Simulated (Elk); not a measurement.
Several settings converged on Ca (Fm-3m, 1 atom in the cell)

```yaml
crystal:
  lattice:
    - [0.00000, 2.79837, 2.79837]
    - [2.79837, 0.00000, 2.79837]
    - [2.79837, 2.79837, 0.00000]
  atoms:
    - { symbol: Ca, position: [0.00000, 0.00000, 0.00000] }
```

Base method: PBEsol, all-electron FP-LAPW, Elk's shipped species files, LAPW+lo basis (Elk 10.2.4).

Base settings: xctype = 22; rgkmax = 8; stype = 3; swidth = 0.00367493 Ha; ngridk = 5 5 5; gmaxvr = 16 1/bohr; nxoapwlo = 1.

**The k-point mesh at a smearing width of 0.05 eV**

In this ladder: swidth = 0.00183747 Ha.

The second cell is the first with its lattice scaled by 0.98.

Only quantities that move along the ladder and can be compared are tabulated.

| ngridk | free energy less the last step's (meV/atom) | energy of the compressed cell less the first (meV/atom) |
|---|---|---|
| 4 4 4 | -64.65 | -9.44 |
| 5 5 5 | 5.08 | -14.73 |
| 6 6 6 | 22.03 | -12.70 |
| 8 8 8 | 0.26 | -12.64 |
| 9 9 9 | 1.89 | -11.71 |
| 11 11 11 | -0.58 | -12.09 |
| 14 14 14 | -0.35 | -12.14 |
| 16 16 16 | 0.12 | -12.14 |
| 24 24 24 | 0.00 | -12.07 |

Coarsest ngridk that holds the energy of the compressed cell less the first within 0.2 meV/atom of the last step, with all finer ones: 11 11 11; the step before is off by 0.36 meV/atom.

Coarsest ngridk that holds the free energy within 0.5 meV/atom of the last step, with all finer ones: 14 14 14; the step before is off by 0.58 meV/atom.

The energy difference between the two cells stays within 1 meV/atom of the last step's from 6 6 6 on, the total only from 11 11 11 on: much of the error is common to both cells and cancels.

**The width of Gaussian smearing**

In this ladder: stype = 0; ngridk = 8 8 8.

Narrow widths need finer meshes than wide ones, so the last steps can hold mesh noise.

Only quantities that move along the ladder and can be compared are tabulated; pressure and forces are left out, as mesh noise rules them at narrow widths.

| swidth | total energy (no entropy term) less the last step's (meV/atom) |
|---|---|
| 0.0367493 Ha | 299.92 |
| 0.0183747 Ha | 74.96 |
| 0.0110248 Ha | 22.85 |
| 0.00734986 Ha | 9.17 |
| 0.00367493 Ha | 2.95 |
| 0.00183747 Ha | 0.00 |

Widest swidth that holds the total energy (no entropy term) within 5 meV/atom: not settled: the last two steps still differ by 2.9 meV/atom, over half the tolerance, so the ladder does not show it.

On the base run: the starting cell has typed, rounded lattice constants, without a prior relaxation at this level. Its lattice was rescaled by up to half a per cent. Values depend on the basis (sphere radii, cutoffs, local orbitals), which need not be converged.

Left out of this page: 2 runs of the series outside the window shown, repeating another row's setting, or not comparable.
